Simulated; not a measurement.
# SiNF (model structure, Pmn2₁, No. 31, 6 atoms in the cell): smallest direct gap on the k points sampled by level of theory

No measured value is used here.

| level (code) | value (eV) | cell (Å³/atom) |
|---|---|---|
| LDA | 5.14 | 11.07 |
| PBE | 5.13 | 13.86 |
| PBEsol | 5.12 | 12.54 |
| PBE-D3(BJ) | ___ | 11.78 |
| r²SCAN | 5.95 | 11.63 |
| r²SCAN+rVV10 | ___ | 11.22 |
| dielectric-dependent PBEsol hybrid | 8.27 | 11.78 |
| HSE06 | 6.74 | 11.78 |
| PBE0 | ___ | 11.78 |

Some entries are withheld; supply them.


- PBE-D3(BJ), value (eV): 5.16
- r²SCAN+rVV10, value (eV): 5.93
- PBE0, value (eV): 7.51

Computed values are for a static lattice.  The dielectric-dependent PBEsol hybrid took an exact-exchange fraction of 0.339 (1/ε∞ as computed). Values are at the level's own relaxed cell; dielectric-dependent PBEsol hybrid at the PBE-D3(BJ) cell; HSE06 at the PBE-D3(BJ) cell; PBE0 at the PBE-D3(BJ) cell. Cutoffs and k meshes differ between the levels. The program's density-functional and Hartree–Fock values are scalar-relativistic unless marked +SOC, with PAW data made under PBE.

A model structure was made by putting elements into a prototype or built by hand; it is no filed structure, need not be a known phase, and can be a saddle point held by its symmetry.
